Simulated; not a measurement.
A geometry from early in the relaxation of the (100) surface of germanium, 1 pair of surface atoms bonded, Si on one of 2 atoms of the third shell, Cl on every dangling bond (bottom of the slab: built like the top, H on every dangling bond, free).

```xyz
24
Lattice="8.1459 0.0000 0.0000 0.0000 4.0729 0.0000 0.0000 0.0000 33.0000" Properties=species:S:1:pos:R:3 pbc="T T T"
Ge     2.8249     0.0000     9.7076
Ge     5.3209     0.0000     9.7076
Ge     2.0365     2.0365    11.1476
Ge     6.1094     2.0365    11.1476
Ge     4.0729     2.0365    12.5876
Ge     0.0000     2.0365    12.5876
Ge     4.0729     0.0000    14.0276
Ge     0.0000     0.0000    14.0276
Ge     6.1094     0.0000    15.4676
Ge     2.0365     0.0000    15.4676
Ge     6.1094     2.0365    16.9076
Ge     2.0365     2.0365    16.9076
Ge     0.0000     2.0365    18.3476
Ge     4.0729     2.0365    18.3476
Si     0.0000     0.0000    19.7876
Ge     4.0729     0.0000    19.7876
Ge     2.0365     0.0000    21.2276
Ge     6.1094     0.0000    21.2276
Ge     2.8249     2.0365    22.6676
Ge     5.3209     2.0365    22.6676
H      2.3913     0.0000     8.1987
H      5.7546     0.0000     8.1987
Cl     2.2118     2.0365    24.8013
Cl     5.9341     2.0365    24.8013
```

Set-up: 24 atoms, 16.6 Å thick at the start with caps and adatoms; mesh 4x7x1; 0.025 eV smearing; dipole correction on; one frame; held to the start's symmetry, so lower structures may exist; no spin, no spin-orbit, no U.

Question: Which of the free atoms feel a force component over three tenths of the largest component with PBE, and what are their forces? Held atoms (counted from 1): 9, 10, 11, 12.

Answer: 

```
atom  Fx (eV/Å)    Fy     Fz
----  ---------  ----  -----
Ge3        0.98  0.00  -1.11
Ge4       -0.98  0.00  -1.11
Ge1       -0.63  0.00   0.90
Ge2        0.63  0.00   0.90
Ge19      -0.99  0.00  -0.32
Ge20       0.99  0.00  -0.32
Ge17       0.39  0.00   0.80
Ge18      -0.39  0.00   0.80
Cl23       0.04  0.00  -0.68
Cl24      -0.04  0.00  -0.68
Ge13       0.00  0.00   0.50
Ge5        0.00  0.00   0.36
Ge16       0.00  0.00  -0.34
```
